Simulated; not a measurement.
A relaxation of the atoms of VN (I4mm, 2 atoms in the cell) with the program.

Level of theory: PBEsol, default PAW files made with PBE (plane waves).

The change in words: one atom moved by 0.15 angstrom; relax: default → atoms; relax.f_tol: default → 0.002 eV/Å. Reference geometry:
```yaml
crystal:
  lattice:
    - [0.00000, 2.08035, 2.08035]
    - [2.08035, 0.00000, 2.08035]
    - [2.08035, 2.08035, 0.00000]
  atoms:
    - { symbol: V, position: [0.00000, 0.00000, 0.00000] }
    - { symbol: N, position: [0.50000, 0.50000, 0.50000] }
```

Reference input (self-consistent single point, DFT, PBEsol, plane waves, default PAW files made with PBE): basis.ecutwfc = 30.9 Ry; kpoints.mp_grid.grid = 14 14 14; hamiltonian.xc = pbesol; hamiltonian.pseudopotentials = {kind: paw} (the program's default PAW files); scf.occupations.method = gaussian; scf.occupations.width = 0.0073 Ry. This run's input differs from it in these lines:

```diff
@@ -6,3 +6,3 @@
   atoms:
-    - { symbol: V, position: [0.000000, 0.000000, 0.000000] }
+    - { symbol: V, position: [0.036052, 0.036052, -0.036052] }
     - { symbol: N, position: [0.500000, 0.500000, 0.500000] }
@@ -17,2 +17,4 @@
   occupations: { method: gaussian, width: 0.0073 Ry }
+relax:
+  f_tol: 0.002
 output:
```

Output, abridged:

```
   [... SCF lines of the steps left out ...]
relax step   1: F+E_penalty+E_count = -3265.97699115 eV  Δ(F+E_penalty+E_count) = +0.000e0 eV  max|allowed force component| = 7.706e-1 eV/Å  Δτ_max = 0.0000 Å  (6 SCF iters, dr2 threshold 1.00e-7 eV, accepted)
relax step   2: F+E_penalty+E_count = -3265.98972815 eV  Δ(F+E_penalty+E_count) = -1.274e-2 eV  max|allowed force component| = 6.320e-1 eV/Å  Δτ_max = 0.0091 Å  (6 SCF iters, dr2 threshold 3.71e-5 eV, accepted)
relax step   3: F+E_penalty+E_count = -3266.02542879 eV  Δ(F+E_penalty+E_count) = -3.570e-2 eV  max|allowed force component| = 7.365e-3 eV/Å  Δτ_max = 0.0647 Å  (6 SCF iters, dr2 threshold 2.50e-5 eV, accepted)
relax step   4: F+E_penalty+E_count = -3266.02542880 eV  Δ(F+E_penalty+E_count) = -1.010e-9 eV  max|allowed force component| = 7.369e-3 eV/Å  Δτ_max = 0.0000 Å  (6 SCF iters, accepted)
relax step   5: F+E_penalty+E_count = -3266.02543725 eV  Δ(F+E_penalty+E_count) = -8.454e-6 eV  max|allowed force component| = 3.870e-4 eV/Å  Δτ_max = 0.0011 Å  (6 SCF iters, accepted)
the relaxation is at rest under the 8 symmetry operations that the run kept from its start: a minimum is not shown …
Free energy (F): -3266.025437 eV
Internal energy: -3266.015615 eV  (E = F + TS)
E sigma→0 (E₀):  -3266.020526 eV
Entropy (-TS):   -0.009822 eV (-4.911 meV/atom)
Fermi energy:    17.737375 eV
--- Forces (eV/Å), atoms counted from 1 ---
  atom   1  V     -0.00000000     0.00000000    -0.00038701
  atom   2  N      0.00000000     0.00000000     0.00038693
--- Stress (GPa, compression-positive) ---
      -19.072271       0.000000       0.000000
        0.000000     -19.072271       0.000000
        0.000000       0.000000     -19.072265
  P = ⅓ Tr σ = -19.0723 GPa (-190.723 kbar)
   [... lines left out ...]
--- Relaxed structure (5 steps of the walk, 5 accepted, 0 SCFs on fresh bases) ---
  F+E_penalty+E_count = -3266.02543725 eV   max|allowed force component| = 3.870e-4 eV/Å
  atoms:
    - { symbol: V, position: [0.01804052541955055, 0.01804052541955055, -0.01804052541955055] }
    - { symbol: N, position: [0.5180114745804495, 0.5180114745804495, 0.4819885254195505] }
```

The run converged.  The full log also holds: “iter 4 did not close the SCF: its close was put off for the readings that it lacked (scf_convergence_deferred on its scf_iter line)”. The full log also holds: “iter 5 did not close the SCF: its close was put off for the readings that it lacked (scf_convergence_deferred on its scf_iter line)”.

Summary of the result:
* **Free energy E − TS (on the zero of these files)**: -3266.0254 eV
* **Fermi level (on the code's own zero)**: 17.74 eV
* **Pressure**: -19.07 GPa
* **Relaxation steps**: 5

The starting cell has typed, rounded lattice constants, without a prior relaxation at this level. Its lattice was rescaled by up to half a per cent. For this run, on top of that: one atom moved by 0.15 angstrom. Spin polarisation is off, so a magnetic state, if there is one, cannot be reached. The relaxation keeps the symmetry of its start, so its end need not be a minimum. The program's pressure includes its estimate of the finite-basis (Pulay) stress. Without the estimate this run gives -19.64 GPa.

Cost on one core of a shared machine: roughly 40 s.

Keys are those of the program.
